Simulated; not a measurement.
**The (10-11) surface of hcp Zr in its 1x1 cell, outermost plane spacing 0.41 Å in the ideal cut**

These are PBE (plane waves to 420 eV, PAW) values and carry that method's errors.

Set-up: 10 atoms, 10.3 Å thick at the start (thin: gaps and levels are the slab's own); mesh 12x7x1; 0.1 eV smearing; dipole correction on; all atoms relaxed; held to the part of the start's symmetry that mesh and held atoms allow; no spin, no spin-orbit, no U.

| Quantity | Value |
|---|---|
| surface energy (mean of both faces) | 1.59 J/m^2 |
| surface energy before relaxation | 1.65 J/m² |
| work function of the top face | 3.85 eV |
| energy released by relaxation | 0.15 eV |
| cost | roughly 11 core-minutes |
